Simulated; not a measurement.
Calculations: plane-wave PAW DFT at the PBE level (unnamed code 420 eV), spin-orbit coupling left out.

One of the cells below gave these results:

The pressure is 4.1 GPa and the band gap is zero.

Cell A:

```
CELL_PARAMETERS angstrom
      3.00734     0.00000     0.00000
      0.00000     3.00734     0.00000
      0.00000     0.00000     3.06252
ATOMIC_POSITIONS crystal
  Ti 0.00000 0.00000 0.00000
  S  0.50000 0.50000 0.50000
```

Cell B:

```
CELL_PARAMETERS angstrom
      3.05375     0.00000     0.00000
      0.00000     3.05375     0.00000
      0.00000     0.00000     3.20613
ATOMIC_POSITIONS crystal
  Ti 0.00000 0.00000 0.00000
  S  0.50000 0.50000 0.50000
```

Cell C:

```
CELL_PARAMETERS angstrom
      3.08154     0.00000     0.00000
      0.00000     3.08154     0.00000
      0.00000     0.00000     3.08154
ATOMIC_POSITIONS crystal
  Ti 0.00000 0.00000 0.00000
  S  0.50000 0.50000 0.50000
```

Question: Which cell is it?

Answer: Cell A, TiS (space group P4/mmm, No. 123). The others: cell B has pressure -5.8 GPa and band gap zero; cell C has pressure -3.6 GPa and band gap zero.

Relaxations can't break the symmetry they start with, and stability was not tested. All three cells are strained forms of a hypothetical CsCl-type TiS; real TiS takes the NiAs type. No spin polarisation for TiS.
